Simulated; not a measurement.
Data:

End structure of the (10-12) surface of MoP in its 1x1 cell (cut with top plane P, bottom plane Mo), outermost plane spacing 0.46 Å in the ideal cut (one of several cuts of this face):

```yaml
crystal:
  lattice:
    - [3.24227, 0.00000, 0.00000]
    - [0.00000, 6.45998, 0.00000]
    - [0.00000, 0.00000, 26.50000]
  atoms:
    - { symbol: Mo, position: [0.50000, 0.61398, 0.31555] }
    - { symbol: P, position: [0.50000, 0.99529, 0.32128] }
    - { symbol: Mo, position: [0.00000, 0.23866, 0.36055] }
    - { symbol: P, position: [0.00000, 0.61266, 0.37703] }
    - { symbol: Mo, position: [0.50000, 0.86430, 0.41291] }
    - { symbol: P, position: [0.50000, 0.23662, 0.42888] }
    - { symbol: Mo, position: [0.00000, 0.48853, 0.46490] }
    - { symbol: P, position: [0.00000, 0.86281, 0.48274] }
    - { symbol: Mo, position: [0.50000, 0.11346, 0.51693] }
    - { symbol: P, position: [0.50000, 0.48968, 0.53495] }
    - { symbol: Mo, position: [0.00000, 0.73332, 0.57011] }
    - { symbol: P, position: [0.00000, 0.11054, 0.58581] }
    - { symbol: Mo, position: [0.50000, 0.36092, 0.62228] }
    - { symbol: P, position: [0.50000, 0.72852, 0.64570] }
    - { symbol: Mo, position: [0.00000, 0.99347, 0.66818] }
    - { symbol: P, position: [0.00000, 0.34395, 0.69220] }
```

Slab: 16 atoms, Mo8P8, 10.2 Å thick at the start (thin: gaps and levels are the slab's own); k 12x6x1, smearing 0.1 eV, dipole-corrected; all atoms relaxed; start symmetry kept, larger cells not searched; no spin, no spin-orbit, no U.

Problem. Give the work function of the top face at the level PBE run with an electronic-structure code.

Solution. 4.84 eV
